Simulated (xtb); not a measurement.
xtb 6.7.1, GFN2-xTB: Co(Cl)(SH)(dme) (C[O]1CC[O](C)->[Co]<-1([SH])[Cl]), charge 0, multiplicity 4, 20 atoms. The geometry is a generated start, not checked to be a minimum at this level.

| Quantity | Value |
|---|---|
| run flags | --grad |
| method | GFN2-xTB |
| --acc | 1 (default) |
| --etemp (K) | 300 (default) |
| basis functions | 65 |
| valence electrons | 61 |

```xyz
20

Co    -1.2441    -0.2568    -1.2298
Cl    -0.5013    -0.3941    -3.1307
S     -3.3188    -0.1993    -0.4489
H     -3.5573    -1.4986    -0.5362
C      0.0933     2.6044    -0.4392
O     -0.2410     1.3065     0.0176
C      0.7184     0.7418     0.8908
C      0.1631    -0.6078     1.3485
O     -0.1012    -1.4746     0.2605
C      1.0210    -2.2270    -0.1784
H     -0.7531     2.9509    -1.0293
H      0.9939     2.5880    -1.0615
H      0.2503     3.2747     0.4148
H      0.8654     1.3944     1.7609
H      1.6782     0.6199     0.3708
H     -0.8066    -0.4371     1.8277
H      0.8498    -1.0840     2.0579
H      1.8057    -1.5922    -0.5985
H      0.6572    -2.8998    -0.9533
H      1.4268    -2.8094     0.6564
```

Charge 0 and multiplicity 4 are set for this test and not shown to be the ground state. GFN-xTB has no spin term: --uhf 3 sets the occupations alone.

One run each on 1 thread. Values of broydamp tried: 0.02, 0.05, 0.1, 0.2, 0.4 (default), 0.6, 0.8, 1.

Problem. Which value of broydamp needs the fewest SCC iterations, and what happens away from it?

Solution. Fewest SCC iterations, within one of each other: 0.4 (default) with 15, 0.6 with 15, 0.8 with 15. The count rises to 38 at 0.02. All converge to one solution.

```
broydamp       SCC iterations            end
-------------  --------------  -------------
0.02                       38  same solution
0.05                       23  same solution
0.1                        20  same solution
0.2                        18  same solution
0.4 (default)              15  same solution
0.6                        15  same solution
0.8                        15  same solution
1                          19  same solution
```
